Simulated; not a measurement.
Output of an unnamed-code run (abridged):

```
WARN dft: RAYON_NUM_THREADS=1 ignored (pool sized by the plan → 1); use --threads N
Pseudopotentials: kind: paw
Pseudopotential: Ni, paw, valence charge 18
Pseudopotential: Pt, paw, valence charge 18
Crystal: 2 atoms, lattice volume = 25.886 Å³
Basis set: ecut = 420 eV, 519 PW (Γ), exchange–correlation on 40×40×48 points (8 copies of the dense FFT grid, shifted against one another)
Bands: 24, of which v1, the nominal top of the filled ones, is band 18 counted from 1 (17 counted from 0)
Symmetry: 8 space group operations
Space group: P4mm (ITA 99), of the structure as read, at distance tolerance 3.0e-5 Å
Magnetic group: BNS 99.163 (UNI 823), of the structure as read, at distance tolerance 3.0e-5 Å
k-points: 140 of 1296 (time reversal used)
PAW frozen core: Ni, regenerated for the run's functional, and the local potential with it
PAW frozen core: Pt, regenerated for the run's functional, and the local potential with it
Initial density: superposition of atomic densities (chi_scale 0.1, normalization cell)
Starting moments: Σ|m| = 3 μB on 2 of 2 sites
Initial wavefunctions: pseudopotential atomic-orbital guess
Eigensolver: davidson
Functional: x = pbesol(κ = 0.804, μ = 0.12345679012345678), c = pbesol(β = 0.046)
SCF iter   1: F=—  HF=-18188.361484 eV  |F-HF|=—  |Δ(HF+E_count)|=         —  Δρ=1.00e-1 (↑1.00e-1 ↓8.13e-2)  dr2=2.28e0  dr2_m=1.52e0  M=1.365 μB ∫|m|=1.397 μB  β_m=0.30  ethr=3.10e-3  ⟨swp⟩=5.0  Hψ=25019  notcnv=0
Mixer restart at iter 1: flushing history
all-band conjugate gradients solve this SCF's bands
preconditioner: auto → none
SCF iter   2: F=—  HF=-18188.421115 eV  |F-HF|=—  |Δ(HF+E_count)|=   5.96e-2  Δρ=8.72e-2 (↑7.05e-2 ↓8.72e-2)  dr2=1.72e0  dr2_m=1.20e0  M=1.210 μB ∫|m|=1.248 μB  β_m=0.64  ethr=3.10e-3  ⟨swp⟩=2.0  Hψ=10222  notcnv=0  defer=161
SCF iter   3: F=—  HF=-18190.598497 eV  |F-HF|=—  |Δ(HF+E_count)|=    2.18e0  Δρ=1.35e-1 (↑9.11e-2 ↓1.35e-1)  dr2=1.09e1  dr2_m=1.20e-1  M=1.368 μB ∫|m|=1.451 μB  β_m=0.27  ethr=3.10e-3  ⟨swp⟩=4.0  Hψ=16164  notcnv=0  defer=161  recentre
SCF iter   4: F=—  HF=-18188.928468 eV  |F-HF|=—  |Δ(HF+E_count)|=    1.67e0  Δρ=3.73e-2 (↑3.73e-2 ↓2.77e-2)  dr2=1.71e-1  dr2_m=2.18e-1  M=1.111 μB ∫|m|=1.170 μB  β_m=0.41  ethr=3.10e-3  ⟨swp⟩=3.1  Hψ=16172  notcnv=0  defer=161
SCF iter   5: F=—  HF=-18188.985790 eV  |F-HF|=—  |Δ(HF+E_count)|=   5.73e-2  Δρ=6.79e-3 (↑5.89e-3 ↓6.79e-3)  dr2=1.85e-3  dr2_m=8.90e-3  M=0.870 μB ∫|m|=0.944 μB  β_m=0.45  ethr=4.76e-4  ⟨swp⟩=2.4  Hψ=12786  notcnv=0  defer=181
SCF iter   6: F=—  HF=-18188.989481 eV  |F-HF|=—  |Δ(HF+E_count)|=   3.69e-3  Δρ=2.87e-3 (↑2.71e-3 ↓2.87e-3)  dr2=6.22e-3  dr2_m=2.32e-4  M=0.842 μB ∫|m|=0.914 μB  β_m=0.72  ethr=5.13e-6  ⟨swp⟩=2.1  Hψ=11028  notcnv=0  defer=181
SCF iter   7: F=—  HF=-18188.997974 eV  |F-HF|=—  |Δ(HF+E_count)|=   8.49e-3  Δρ=2.54e-3 (↑9.54e-4 ↓2.54e-3)  dr2=3.40e-3  dr2_m=1.76e-4  M=0.858 μB ∫|m|=0.925 μB  β_m=0.76  ethr=5.13e-6  ⟨swp⟩=2.1  Hψ=9806  notcnv=0  defer=181
SCF iter   8: F=—  HF=-18188.999124 eV  |F-HF|=—  |Δ(HF+E_count)|=   1.15e-3  Δρ=7.79e-4 (↑4.84e-4 ↓7.79e-4)  dr2=3.69e-4  dr2_m=1.24e-5  M=0.862 μB ∫|m|=0.928 μB  β_m=0.88  ethr=5.13e-6  ⟨swp⟩=2.0  Hψ=9080  notcnv=0  defer=181
SCF iter   9: F=—  HF=-18188.999179 eV  |F-HF|=—  |Δ(HF+E_count)|=   5.52e-5  Δρ=1.64e-4 (↑1.64e-4 ↓1.44e-4)  dr2=1.47e-5  dr2_m=4.09e-6  M=0.860 μB ∫|m|=0.924 μB  β_m=0.69  ethr=1.02e-6  ⟨swp⟩=2.0  Hψ=8585  notcnv=0  defer=182
SCF iter  10: F=—  HF=-18188.999173 eV  |F-HF|=—  |Δ(HF+E_count)|=   6.54e-6  Δρ=1.58e-4 (↑1.07e-4 ↓1.58e-4)  dr2=1.12e-6  dr2_m=4.03e-6  M=0.859 μB ∫|m|=0.923 μB  β_m=0.85  ethr=4.08e-8  ⟨swp⟩=2.0  Hψ=9541  notcnv=0  defer=182
SCF iter  11: F=—  HF=-18188.999173 eV  |F-HF|=—  |Δ(HF+E_count)|=   2.42e-7  Δρ=7.07e-5 (↑3.48e-5 ↓7.07e-5)  dr2=2.31e-6  dr2_m=3.62e-7  M=0.858 μB ∫|m|=0.922 μB  β_m=0.80  ethr=3.11e-9  ⟨swp⟩=2.1  Hψ=10259  notcnv=0  defer=182
SCF iter  12: F=—  HF=-18188.999173 eV  |F-HF|=—  |Δ(HF+E_count)|=   2.02e-7  Δρ=2.61e-5 (↑1.45e-5 ↓2.61e-5)  dr2=3.40e-7  dr2_m=1.16e-8  M=0.858 μB ∫|m|=0.922 μB  β_m=0.77  ethr=3.11e-9  ⟨swp⟩=2.0  Hψ=9614  notcnv=0  defer=182
SCF iter  13: F=—  HF=-18188.999173 eV  |F-HF|=—  |Δ(HF+E_count)|=   2.15e-8  Δρ=2.27e-6 (↑2.27e-6 ↓2.26e-6)  dr2=4.22e-9  dr2_m=1.71e-10  M=0.858 μB ∫|m|=0.922 μB  β_m=0.86  ethr=9.43e-10  ⟨swp⟩=2.1  Hψ=7869  notcnv=0  defer=182
SCF iter  14: F=-18188.999173 eV  HF=-18188.999173 eV  |F-HF|=1.06e-10  |Δ(HF+E_count)|=   2.39e-9  Δρ=8.60e-7 (↑3.14e-7 ↓8.60e-7)  dr2=1.66e-10  dr2_m=4.44e-11  M=0.858 μB ∫|m|=0.922 μB  ethr=1.17e-11  ⟨swp⟩=5.0  Hψ=23085  notcnv=0
SCF 1 converged in 14 iterations: F = -18188.999173 eV  dr2 = 1.66e-10
SCF converged after 14 iterations
Magnetization: 0.8576 μB (18.4288 up, 17.5712 down)
Absolute magnetization: 0.9224 μB (∫|ρ↑−ρ↓|, with the PAW one-centre terms)
Spin contamination: 0.0089 ħ² per cell (⟨S²⟩ above its minimum at these occupations)
Per-site moments (μB) at R_I (Å): [(0.6134141562025016, 1.0620495758304365), (0.2693877481585147, 1.0620495758304365)]
Free energy (F): -18188.999173 eV
Harris-Foulkes:  -18188.999173 eV  (|F-HF|=1.06e-10)
Internal energy: -18188.892601 eV  (E = F + TS)
E sigma→0 (E₀):  -18188.945887 eV
Entropy (-TS):   -0.106572 eV (-53.286 meV/atom)
Fermi energy:    21.110966 eV
--- Per-component energies (eV) ---
  E_band       = -399.352950
  E_kinetic    = 920.715895
  E_local      = -4980.609482  (includes V_loc(G=0)·N_el)
  E_nonlocal   = 841.296862
  E_hartree    = 2024.226624
  E_xc         = -345.031065
  E_vxc        = -412.016548  (∫ρ·V_xc dr)
  E_paw        = -10912.690201  (= ΣΔE_a)
  E_vpaw       = -817.194736  (= ΣTr[D̂ρ^β])
  E_aug_tail   = 0.000694  (compensation charges beyond the density's cutoff)
  E_ewald      = -5737.286198
  E_core_change = 0.484270  (= ΣΔE_core)
  E_smearing   = -0.106572  (= −TS)
  E_closure    = -0.000000  (closes the sum)
  Σ components = -18188.999173   (vs F -18188.999173, Δ=0.00e0)
--- Forces (eV/Å), atoms counted from 1 ---
  atom   1  Ni    -0.00000000     0.00000000    -0.50272017
  atom   2  Pt     0.00000000     0.00000000     0.50272063
  max |Σ_I F_I| component: 4.62e-7 eV/Å
--- Stress (GPa, compression-positive) ---
       -2.145414       0.000000       0.000000
        0.000000      -2.145414       0.000000
        0.000000       0.000000      -0.935975
  P = ⅓ Tr σ = -1.7423 GPa (-17.423 kbar)
  The stress holds the Pulay correction. Without it, at fixed plane waves, as pw.x and ABINIT print it: P = -1.8032 GPa
--- Band table (eV; the first three rows and the last of 280) ---
  k-point 0 ↑: bands = ["-82.0526", "-77.5625", "-42.6326", "-42.5464", "-42.5464", "-31.7054", "-31.6218", "-31.6218", "11.1942", "14.8491", "14.9073", "17.9724", "17.9724", "18.8825", "19.4366", "20.0330", "20.9399", "21.0836", "21.0836", [...]
  k-point 1 ↑: bands = ["-82.0526", "-77.5625", "-42.6325", "-42.5464", "-42.5464", "-31.7073", "-31.6218", "-31.6218", "11.3619", "14.8929", "14.9748", "18.0294", "18.0294", "18.8126", "19.4732", "19.9666", "20.8972", "20.9264", "20.9264", [...]
  k-point 2 ↑: bands = ["-82.0525", "-77.5625", "-42.6325", "-42.5463", "-42.5463", "-31.7121", "-31.6219", "-31.6219", "11.8383", "15.0107", "15.1496", "18.1999", "18.1999", "18.6293", "19.5773", "19.7793", "20.5169", "20.5169", "20.7777", [...]
  k-point 139 ↓: bands = ["-81.2967", "-77.3692", "-41.8813", "-41.8679", "-41.8679", "-31.7383", "-31.7383", "-31.4532", "14.9376", "16.1948", "16.1948", "18.1242", "18.8589", "18.8589", "20.0140", "20.2297", "21.0508", "22.1134", "28.1595", [...]
```

The structure:

```
CELL_PARAMETERS angstrom
      2.69639     0.00000     0.00000
      0.00000     2.69639     0.00000
      0.00000     0.00000     3.56043
ATOMIC_POSITIONS crystal
  Ni 0.50000 0.50000 0.51404
  Pt 0.00000 0.00000 0.00000
```
Moments meant for the start (each program seeds them in its own way; μB, in the order of the atoms Ni Pt): 2.0 1.0.

Task: Reconstruct the input of this run.

Result: Other spellings and defaults could give the same log, and not every line can be read from it. The input that was run (DFT, PBEsol, plane waves, default PAW files made with PBE):

Unnamed-code input:
```yaml
crystal:
  lattice:
    - [2.69639000, 0.00000000, 0.00000000]
    - [0.00000000, 2.69639000, 0.00000000]
    - [0.00000000, 0.00000000, 3.56042800]
  atoms:
    - { symbol: Ni, position: [0.50000000, 0.50000000, 0.51404300], spin: 2.0 }
    - { symbol: Pt, position: [0.00000000, 0.00000000, 0.00000000], spin: 1.0 }
basis:
  ecutwfc: 420.0
kpoints:
  mp_grid: { grid: [12, 12, 9] }
hamiltonian:
  xc: pbesol
  pseudopotentials: { kind: paw }
magnetization:
  spin_polarized: true
scf:
  occupations: { method: fermi_dirac, width: 0.1 }
output:
  forces: true
  eigenvalues: true
  stress: true
```

The starting cell comes from a database of computed structures (which also holds hypothetical and non-ambient phases and stackings), without a prior relaxation at this level. Its lattice was rescaled by up to half a per cent. One atom was moved a little off its site on purpose. Spin-orbit coupling is off. With one Ni atom in the cell, the Ni moments can only be parallel to one another; Pt carries a smaller moment along them. The unnamed code's pressure includes its estimate of the finite-basis (Pulay) stress.

The unnamed code is a quantum-chemistry and plane-wave program.
